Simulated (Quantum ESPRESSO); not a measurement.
**Quantum ESPRESSO run on P (P1, 4 atoms in the cell): self-consistent single point**

Method: LDA (PZ), PSlibrary PAW (LDA) pseudopotentials (plane waves; Quantum ESPRESSO).

Input as run:

```fortran
&control
   calculation = 'scf',
   prefix = 'p',
   outdir = './tmp',
   pseudo_dir = './',
   tprnfor = .true.,
   tstress = .true.,
/
&system
   ibrav = 0,
   nat = 4,
   ntyp = 1,
   ecutwfc = 40,
   ecutrho = 240,
   occupations = 'smearing',
   smearing = 'methfessel-paxton',
   degauss = 0.0073499,
/
&electrons
   conv_thr = 1.0e-11,
   mixing_beta = 0.5,
/
ATOMIC_SPECIES
P     30.9738  P.pz-n-kjpaw_psl.1.0.0.UPF
CELL_PARAMETERS angstrom
   1.6477450000    -5.4650400000     0.0000000000
   1.6477450000     5.4650400000     0.0000000000
   0.0000000000     0.0000000000     4.5436400000
ATOMIC_POSITIONS crystal
P     0.4017350000    0.5987100000    0.9170880000
P     0.5963790000    0.4062520000    0.0894200000
P     0.1023040000    0.9107080000    0.4115700000
P     0.8995820000    0.0843290000    0.5819220000
K_POINTS automatic
8 8 6  0 0 0
```

Output, abridged:

```
     file P.pz-n-kjpaw_psl.1.0.0.UPF: wavefunction(s)  3S 3P renormalized
     G-vector sticks info
     --------------------
     sticks:   dense  smooth     PW     G-vecs:    dense   smooth      PW
     Sum        1233     821    283                34687    18899    3771

     bravais-lattice index     =            0
     lattice parameter (alat)  =      10.7866  a.u.
     unit-cell volume          =     552.2222 (a.u.)^3
     number of atoms/cell      =            4
     number of atomic types    =            1
     number of electrons       =        20.00
     number of Kohn-Sham states=           14
     kinetic-energy cutoff     =      40.0000  Ry
     charge density cutoff     =     240.0000  Ry
     scf convergence threshold =      1.0E-11
     mixing beta               =       0.5000
     number of iterations used =            8  plain     mixing
     Exchange-correlation= SLA  PZ   NOGX NOGC
                           (   1   1   0   0   0   0   0)

     crystal axes: (cart. coord. in units of alat)
               a(1) = (   0.288671  -0.957428   0.000000 )
               a(2) = (   0.288671   0.957428   0.000000 )
               a(3) = (   0.000000   0.000000   0.796007 )

     reciprocal axes: (cart. coord. in units 2 pi/alat)
               b(1) = (  1.732076 -0.522232  0.000000 )
               b(2) = (  1.732076  0.522232 -0.000000 )
               b(3) = ( -0.000000  0.000000  1.256270 )

     ./P.pz-n-kjpaw_psl.1.0.0.UPF
     Pseudo is Projector augmented-wave + core cor, Zval =  5.0
     Shape of augmentation charge: PSQ
     Using radial grid of 1147 points,  6 beta functions with:
     Q(r) pseudized with 0 coefficients

     atomic species   valence    mass     pseudopotential
     P                 5.00    30.97380     P ( 1.00)

     No symmetry found

   Cartesian axes

     site n.     atom                  positions (alat units)
         1        P      tau(   1) = (   0.2887993   0.1885895   0.7300084  )
         2        P      tau(   2) = (   0.2894304  -0.1820330   0.0711789  )
         3        P      tau(   3) = (   0.2924271   0.7739889   0.3276126  )
         4        P      tau(   4) = (   0.2840264  -0.7805464   0.4632140  )

     number of k points=   196  Methfessel-Paxton smearing, width (Ry)=  0.0073

     Number of k-points >= 100: set verbosity='high' to print them.

     Dense  grid:    34687 G-vectors     FFT dimensions: (  54,  54,  45)

     Smooth grid:    18899 G-vectors     FFT dimensions: (  45,  45,  36)

     Initial potential from superposition of free atoms

     starting charge      19.9994, renormalised to      20.0000

     Self-consistent Calculation

     iteration #  1     ecut=    40.00 Ry     beta= 0.50
     Davidson diagonalization with overlap
     ethr =  1.00E-02,  avg # of iterations =  3.5

     Threshold (ethr) on eigenvalues was too large:
     Diagonalizing with lowered threshold

     Davidson diagonalization with overlap
     ethr =  2.81E-04,  avg # of iterations =  4.3

     total energy              =    -213.04011123 Ry
     estimated scf accuracy    <       0.06005097 Ry

     iteration #  2     ecut=    40.00 Ry     beta= 0.50
     Davidson diagonalization with overlap
     ethr =  3.00E-04,  avg # of iterations =  1.0

     WARNING: integrated charge=    19.99987959, expected=    20.00000000

     total energy              =    -213.03917353 Ry
     estimated scf accuracy    <       0.01037699 Ry

     iteration #  3     ecut=    40.00 Ry     beta= 0.50
     Davidson diagonalization with overlap
     ethr =  5.19E-05,  avg # of iterations =  3.1

     WARNING: integrated charge=    19.99962990, expected=    20.00000000

     total energy              =    -213.04013866 Ry
     estimated scf accuracy    <       0.00031510 Ry

   [... 7 blocks of this kind left out ...]

     iteration # 11     ecut=    40.00 Ry     beta= 0.50
     Davidson diagonalization with overlap
     ethr =  5.09E-13,  avg # of iterations =  4.1

     WARNING: integrated charge=    19.99951222, expected=    20.00000000

     total energy              =    -213.04025345 Ry
     estimated scf accuracy    <          9.3E-11 Ry

     iteration # 12     ecut=    40.00 Ry     beta= 0.50
     Davidson diagonalization with overlap
     ethr =  4.63E-13,  avg # of iterations =  2.0

     End of self-consistent calculation

     Number of k-points >= 100: set verbosity='high' to print the bands.

     the Fermi energy is     6.6160 ev

     WARNING: integrated charge=    19.99951222, expected=    20.00000000

!    total energy              =    -213.04025346 Ry
     estimated scf accuracy    <          9.4E-13 Ry
     smearing contrib. (-TS)   =       0.00001013 Ry
     internal energy E=F+TS    =    -213.04026358 Ry

     The total energy is F=E-TS. E is the sum of the following terms:
     one-electron contribution =       5.56691968 Ry
     hartree contribution      =       7.28937434 Ry
     xc contribution           =     -17.42261027 Ry
     ewald contribution        =     -49.52312106 Ry
     one-center paw contrib.   =    -158.95082627 Ry

     convergence has been achieved in  12 iterations

     Forces acting on atoms (cartesian axes, Ry/au):

     atom    1 type  1   force =    -0.00756790   -0.00537279   -0.01773890
     atom    2 type  1   force =     0.00527882    0.00268080   -0.00883995
     atom    3 type  1   force =    -0.00909092   -0.01980421    0.00777994
     atom    4 type  1   force =     0.01138000    0.02249621    0.01879891

     Total force =     0.045148     Total SCF correction =     0.000001

          total   stress  (Ry/bohr**3)                   (kbar)     P=      -22.72
  -0.00020376   0.00002515  -0.00007119          -29.97        3.70      -10.47
   0.00002515  -0.00003062   0.00000545            3.70       -4.50        0.80
  -0.00007119   0.00000545  -0.00022901          -10.47        0.80      -33.69

   JOB DONE.
```

The run converged in 12 iterations.

The starting cell comes from a database of computed structures (which also holds hypothetical and non-ambient phases and stackings), without a prior relaxation at this level. Its atoms were displaced at random from the sites of space group no. 64.

Cost on one core of a shared machine: roughly 7 min.
